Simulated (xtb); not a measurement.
xtb 6.7.1, GFN2-xTB: V(NMe)(NMe2)(Me)2 (C[N]=[V]([CH3])([CH3])[N](C)C), 23 atoms. The geometry is a generated start, not checked to be a minimum at this level.

```json
{
 "run_flags": "--grad",
 "method": "GFN2-xTB",
 "--acc": "1 (default)",
 "--etemp (K)": "300 (default)",
 "basis_functions": "53",
 "valence_electrons": "50"
}
```

```xyz
23

V     -0.3666     0.2585    -0.3055
N      0.7068    -0.0597    -1.4333
C      1.6548    -0.3694    -2.4104
H      1.3718     0.0793    -3.3735
H      2.6423     0.0211    -2.1253
H      1.7339    -1.4586    -2.5422
N      0.2394    -0.3321     1.2167
C      1.3556    -1.1290     1.6250
C     -0.4916     0.2274     2.3152
H      2.0662    -0.5481     2.2362
H      1.0291    -1.9945     2.2234
H      1.8660    -1.4944     0.7312
H     -0.8519    -0.5638     2.9944
H      0.1322     0.9174     2.9128
H     -1.3645     0.7824     1.9437
C     -1.9014    -0.9597    -0.8133
H     -2.6087    -0.3137    -1.3590
H     -2.4022    -1.3206     0.0951
H     -1.6870    -1.8272    -1.4440
C     -0.7069     2.2323    -0.5915
H      0.0628     2.8876    -0.1665
H     -1.6568     2.4598    -0.0825
H     -0.8230     2.5049    -1.6468
```

Charge 0 and multiplicity 1 are set for this test and not shown to be the ground state.

One run each on 1 thread. Values of broydamp tried: 0.02, 0.05, 0.1, 0.2, 0.4 (default), 0.6, 0.8, 1.

Problem. Which value of broydamp needs the fewest SCC iterations, and what happens away from it?

Solution. Fewest SCC iterations, within one of each other: 0.1 with 19, 0.2 with 19, 0.4 (default) with 19, 0.6 with 20. The count rises to 30 at 0.02. All converge to one solution.

```csv
broydamp,SCC iterations,end
0.02,30,same solution
0.05,25,same solution
0.1,19,same solution
0.2,19,same solution
0.4 (default),19,same solution
0.6,20,same solution
0.8,26,same solution
1,30,same solution
```
